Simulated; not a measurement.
Nb, alloy series

The reference is Nb in the bcc (W type) structure (space group Im-3m, No. 229; a = 3.303 Å).

The other end (x = 1) is Y in the bcc (W type) structure (space group Im-3m, No. 229; the high-temperature form of Y, which is hcp at ambient conditions): 33.62 Å³/atom, gap zero; this end is not the ambient phase.

Y replaces a fraction x of Nb; each row is one arrangement (x, atoms in the cell, starting space group or random), fully relaxed.

The values are results of r2SCAN (PAW, no spin-orbit coupling), not measurements.

Notes on the quantities. deviation of the volume from the linear: Vegard-type) interpolation; mixing energy: to 0.01 eV only: unlike meshes or grids; against bcc Y, not the ambient hcp form.

```csv
variant,deviation of the volume from the linear,density,mixing energy
base,–,8.56 g/cm³,–
"x(Y) = 0.25, 4 atoms, Cmmm",-5.6 %,7.38 g/cm³,+0.24 eV/atom
"x(Y) = 0.5, 4 atoms, Cmme",-4.9 %,6.15 g/cm³,+0.24 eV/atom
"x(Y) = 0.5, 2 atoms, Cmmm",-10.0 %,6.49 g/cm³,+0.39 eV/atom
"x(Y) = 0.667, 3 atoms, P-3m1",-10.5 %,5.89 g/cm³,+0.34 eV/atom
"x(Y) = 0.75, 4 atoms, Immm",-6.9 %,5.40 g/cm³,+0.24 eV/atom
"x(Y) = 0.75, 4 atoms, P2/m",-5.5 %,5.32 g/cm³,+0.24 eV/atom
"x(Y) = 0.75, 4 atoms, Cmmm",-4.6 %,5.27 g/cm³,+0.19 eV/atom
```

Each cell is one ordered arrangement of few atoms, which overstates ordering effects compared with a random alloy. No phonon test of stability was made. All final runs are without spin polarisation. Y and Y2Nb have a high density of states at the Fermi level and may be magnetic at this level. Five cells changed shape so far in relaxation that they are no longer bcc-like: x(Y) = 0.5 with 2 atoms (now tetragonal, P4/mmm), x(Y) = 0.667 (now hexagonal, P6/mmm) and all three at x(Y) = 0.75 (from Immm to I4/mmm, from P2/m to Pmmm, from Cmmm to P4/mmm). Their volumes and mixing energies include this change of structure.
